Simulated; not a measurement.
A run: GaN with a change (biaxial strain −1.67 %, plane normal [111], relaxed out of plane); plane-wave PAW DFT at the PBE level (420 eV), no spin-orbit coupling.

Input:

Input:
```yaml
crystal:
  lattice:
    - [3.1625640223, 0, 0]
    - [1.5812820112, 2.7388607844, 0]
    - [1.5812820112, -0.9129535948, 2.6480059705]
  atoms:
    - { symbol: Ga, position: [0, 0, 0] }
    - { symbol: N, position: [0.5, 0.25, 0.75] }
basis: { ecutwfc: 420, ecutrho_ratio: 4, xc_grid: 2, fft_grid_basis: typed }
kpoints: { mp_grid: { grid: [12, 12, 12] } }
hamiltonian:
  xc: pbe
  dispersion: none
  pseudopotentials: { kind: paw }
scf: { occupations: { method: fermi_dirac, width: 0.05 } }
relax: { f_tol: 0.005, max_steps: 50, cell: { stress_tol: 0.01, fix: [a, b, gamma] } }
output: { forces: true, stress: true }
checkpoint: { write: state.ck, write_every: 1000 }
```

Output (explanatory and most iteration lines left out):

```
Relaxation: its limit of steps is 50 (relax.max_steps)
Pseudopotential: Ga, paw, valence charge 13
Pseudopotential: N, paw, valence charge 5
Crystal: 2 atoms, lattice volume = 22.937 Å³
Basis set: ecut = 420 eV, 447 PW (Γ), exchange–correlation on 48×48×48 points (8 copies of the dense FFT grid, shifted against one another)
Bands: 13, of which v1, the nominal top of the filled ones, is band 9 counted from 1 (8 counted from 0)
Symmetry: 6 space group operations
Space group: R3m (ITA 160), of the structure as read, at distance tolerance 2.8e-5 Å
k-points: 189 of 1728 (time reversal used)
Functional: x = pbe(κ = 0.804, μ = 0.2195149727645171), c = pbe(β = 0.06672455060314922)
SCF iter   1: F=—  HF=-4167.888071 eV  |F-HF|=—  |Δ(HF+E_count)|=         —  Δρ=6.74e-4  dr2=3.71e-5  ethr=1.77e-3  ⟨swp⟩=5.1  Hψ=12800  notcnv=0
SCF iter   2: F=—  HF=-4167.888364 eV  |F-HF|=—  |Δ(HF+E_count)|=   2.93e-4  Δρ=3.59e-4  dr2=1.05e-5  ethr=2.06e-7  ⟨swp⟩=2.8  Hψ=5887  notcnv=0
SCF 1 converged in 6 iterations: F = -4167.888414 eV  dr2 = 2.98e-10
relax step   1: F+E_penalty+E_count = -4167.88841397 eV  Δ(F+E_penalty+E_count) = +0.000e0 eV  max|allowed force component| = 2.211e-1 eV/Å  Δτ_max = 0.0000 Å  P = +4.793 GPa  Ω = 22.937 Å³  fix = [a, b, gamma]  reactions: a +7.919, b +7.919 GPa  (6 SCF iters, dr2 threshold 1.00e-7 eV, accepted)
[... steps on the carried basis left out ...]
relax step   4: F+E_penalty+E_count = -4167.89073914 eV  Δ(F+E_penalty+E_count) = +3.058e-5 eV  max|allowed force component| = 3.662e-5 eV/Å  Δτ_max = 0.0001 Å  P = +4.868 GPa  Ω = 22.908 Å³  energy of the carried Pulay correction = +9.003e-5 eV  fix = [a, b, gamma]  reactions: a +7.298, b +7.298 GPa  (6 SCF iters, dr2 threshold 2.00e-7 eV, accepted)
Crystal: 2 atoms, lattice volume = 22.908 Å³
SCF iter   1: F=—  HF=-4167.890643 eV  |F-HF|=—  |Δ(HF+E_count)|=         —  Δρ=9.42e-6  dr2=2.79e-9  ethr=1.62e-8  ⟨swp⟩=3.1  Hψ=19973  notcnv=0
SCF iter   2: F=—  HF=-4167.890648 eV  |F-HF|=—  |Δ(HF+E_count)|=   4.98e-6  Δρ=4.72e-6  dr2=6.90e-10  ethr=1.55e-11  ⟨swp⟩=2.3  Hψ=4139  notcnv=0
SCF 5 converged in 9 iterations: F = -4167.890648 eV  dr2 = 1.39e-20
SCF converged after 9 iterations
Free energy (F): -4167.890648 eV
Internal energy: -4167.890648 eV  (E = F + TS)
E sigma→0 (E₀):  -4167.890648 eV
Fermi energy:    10.556019 eV
--- Forces (eV/Å), atoms counted from 1 ---
  atom   1  Ga     0.00000000    -0.00000000     0.00000952
  atom   2  N     -0.00000000     0.00000000    -0.00000952
--- Stress (GPa, compression-positive) ---
        7.298383       0.000000      -0.000000
        0.000000       7.298383       0.000000
       -0.000000       0.000000      -0.007001
  P = ⅓ Tr σ = 4.8633 GPa (48.633 kbar)
--- Relaxed structure (4 steps of the walk, 4 accepted, 1 SCFs on fresh bases) ---
  cell:  # Å, volume = 22.9081 Å³
    - [3.16256402229625, -2.886742802518846e-11, -3.981051740445476e-11]
    - [1.5812820111731247, 2.738860784388814, -1.990523069103775e-11]
    - [1.5812820111730834, -0.9129535948155164, 2.6447255476497227]
  atoms:
    - { symbol: Ga, position: [-0.0023530653770660543, 0.0011765326885330271, 0.0035295980655990805] }
    - { symbol: N, position: [0.5023530653770658, 0.248823467311467, 0.746470401934401] }
```

No phonon test of stability was made. The cell was made from GaN in the zinc blende structure (space group F-43m, No. 216) by this change: biaxial strain −1.67 %, plane normal [111], relaxed out of plane. This is not the structure that GaN has at room temperature and ambient pressure.
